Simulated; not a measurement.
# What 3 layers does to TaS2

Take TaS₂ in the CdI2 type structure (space group P-3m1, No. 164; a = 3.329 Å, c = 5.785 Å; layered, stacked along the Cartesian z axis) as the base.

It is then changed as follows: a free-standing slab of 3 layers (9 atoms, 3 a layer) is cut normal to the stacking axis, with 15 Å of vacuum and the in-plane cell relaxed.

The values are results of plane-wave PAW DFT at the PBE-D3(BJ) level (unnamed code 420 eV), no SOC, not measurements. Γ-centred 16×16×1 mesh, Fermi–Dirac width 0.05 eV, for the changed cell.

| quantity | base | changed | shift |
|---|---|---|---|
| layer's space group (with vacuum) | – | P-3m1 (No. 164) | – |
| shortest interatomic distance | 246.6 pm | 246.5 pm | -0.1 pm |
| band gap | zero | zero | – |
| excess energy per area of both faces (slab less bulk energy over the cell's area: twice a surface energy) (uncertain by up to 0.1 J/m²) | – | 0.6 J/m² | – |
| thickness between the outermost nuclei | – | 14.68 Å | – |
| in-plane lattice parameter a | 332.9 pm | 333.5 pm | +0.6 pm |

Cost of the whole job for the changed cell (relaxation, final SCF and bands): very roughly 100 core-seconds.

Slab and bulk use different k-meshes, which limits the precision of the excess energy. Whether these cells are dynamically stable was not tested. This polytype (1T) is known to distort into a charge-density wave on cooling, which needs a larger in-plane cell than the one used here, so the zero gaps are those of the undistorted structure. The final runs are not spin-polarised. An odd electron count without spin: TaS2.
